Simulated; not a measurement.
A run: CdSe with a change (tensor shear ε_xy = +1.14 %); the program, PBE, PAW, cutoff 420 eV, no spin-orbit coupling.

Input:

Input:
```yaml
crystal:
  lattice:
    - [0.0353195602, 3.0982070342, 3.0982070342]
    - [3.0982070342, 0.0353195602, 3.0982070342]
    - [3.1335265944, 3.1335265944, 0]
  atoms:
    - { symbol: Cd, position: [0, 0, 0] }
    - { symbol: Se, position: [0.25, 0.25, 0.25] }
basis: { ecutwfc: 420, ecutrho_ratio: 4, xc_grid: 2, fft_grid_basis: typed }
kpoints: { mp_grid: { grid: [9, 9, 9] } }
hamiltonian:
  xc: pbe
  dispersion: none
  pseudopotentials: { kind: paw }
scf: { occupations: { method: fermi_dirac, width: 0.05 }, convergence: { dr2_threshold: 0.0000000002 } }
relax: { f_tol: 0.005, max_steps: 50 }
output: { forces: true, stress: true }
checkpoint: { write: state.ck, write_every: 1000 }
```

Output (explanatory and most iteration lines left out):

```
Relaxation: its limit of steps is 50 (relax.max_steps)
Pseudopotential: Cd, paw, valence charge 20
Pseudopotential: Se, paw, valence charge 16
Crystal: 2 atoms, lattice volume = 59.471 Å³
Basis set: ecut = 420 eV, 1187 PW (Γ), exchange–correlation on 60×60×60 points (8 copies of the dense FFT grid, shifted against one another)
Bands: 22, of which v1, the nominal top of the filled ones, is band 18 counted from 1 (17 counted from 0)
Symmetry: 4 space group operations
Space group: Imm2 (ITA 44), of the structure as read, at distance tolerance 3.9e-5 Å
k-points: 125 of 729 (time reversal used)
Functional: x = pbe(κ = 0.804, μ = 0.2195149727645171), c = pbe(β = 0.06672455060314922)
SCF iter   1: F=—  HF=-13724.792580 eV  |F-HF|=—  |Δ(HF+E_count)|=         —  Δρ=1.14e-3  dr2=1.66e-3  ethr=1.77e-3  ⟨swp⟩=5.9  Hψ=11881  notcnv=0
SCF iter   2: F=—  HF=-13724.792872 eV  |F-HF|=—  |Δ(HF+E_count)|=   2.92e-4  Δρ=4.13e-4  dr2=9.06e-5  ethr=4.61e-6  ⟨swp⟩=2.0  Hψ=5069  notcnv=0
SCF 1 converged in 7 iterations: F = -13724.792954 eV  dr2 = 8.04e-11
relax step   1: F+E_penalty+E_count = -13724.79295400 eV  Δ(F+E_penalty+E_count) = +0.000e0 eV  max|allowed force component| = 1.125e-1 eV/Å  Δτ_max = 0.0000 Å  (7 SCF iters, accepted)
Crystal: 2 atoms, lattice volume = 59.471 Å³
SCF iter   1: F=—  HF=-13724.794898 eV  |F-HF|=—  |Δ(HF+E_count)|=         —  Δρ=1.66e-3  dr2=1.10e-3  ethr=2.93e-6  ⟨swp⟩=2.0  Hψ=9420  notcnv=0
SCF iter   2: F=—  HF=-13724.794502 eV  |F-HF|=—  |Δ(HF+E_count)|=   3.97e-4  Δρ=5.05e-4  dr2=7.22e-5  ethr=2.93e-6  ⟨swp⟩=2.0  Hψ=3795  notcnv=0
SCF 2 converged in 7 iterations: F = -13724.794502 eV  dr2 = 7.38e-11
relax step   2: F+E_penalty+E_count = -13724.79450243 eV  Δ(F+E_penalty+E_count) = -1.548e-3 eV  max|allowed force component| = 5.411e-3 eV/Å  Δτ_max = 0.0145 Å  (7 SCF iters, accepted)
Crystal: 2 atoms, lattice volume = 59.471 Å³
SCF iter   1: F=—  HF=-13724.794502 eV  |F-HF|=—  |Δ(HF+E_count)|=         —  Δρ=7.71e-5  dr2=2.35e-6  ethr=6.45e-8  ⟨swp⟩=2.1  Hψ=6059  notcnv=0
SCF iter   2: F=—  HF=-13724.794506 eV  |F-HF|=—  |Δ(HF+E_count)|=   4.47e-6  Δρ=2.30e-5  dr2=1.49e-7  ethr=6.53e-9  ⟨swp⟩=2.0  Hψ=4750  notcnv=0
SCF 3 converged in 6 iterations: F = -13724.794506 eV  dr2 = 3.62e-12
relax step   3: F+E_penalty+E_count = -13724.79450602 eV  Δ(F+E_penalty+E_count) = -3.598e-6 eV  max|allowed force component| = 7.705e-6 eV/Å  Δτ_max = 0.0007 Å  (6 SCF iters, accepted)
SCF converged after 6 iterations
Free energy (F): -13724.794506 eV
Internal energy: -13724.794470 eV  (E = F + TS)
E sigma→0 (E₀):  -13724.794488 eV
Entropy (-TS):   -0.000036 eV (-0.018 meV/atom)
Fermi energy:    6.999945 eV
--- Forces (eV/Å), atoms counted from 1 ---
  atom   1  Cd     0.00000000    -0.00000000     0.00000699
  atom   2  Se    -0.00000000    -0.00000000    -0.00000842
--- Stress (GPa, compression-positive) ---
       -0.010532      -0.494697       0.000000
       -0.494697      -0.010532       0.000000
        0.000000       0.000000      -0.014208
  P = ⅓ Tr σ = -0.0118 GPa (-0.118 kbar)
--- Relaxed structure (3 steps of the walk, 3 accepted, 0 SCFs on fresh bases) ---
  atoms:
    - { symbol: Cd, position: [0.0022268907898355173, 0.0022268907898355173, -0.0022268907898355173] }
    - { symbol: Se, position: [0.24777310921016446, 0.24777310921016446, 0.2522268907898355] }
```

The cells carry an imposed strain or load. Stability against distortions was not tested. The cell was made from CdSe in the zinc blende structure (space group F-43m, No. 216) by this change: tensor shear ε_xy = +1.14 %.
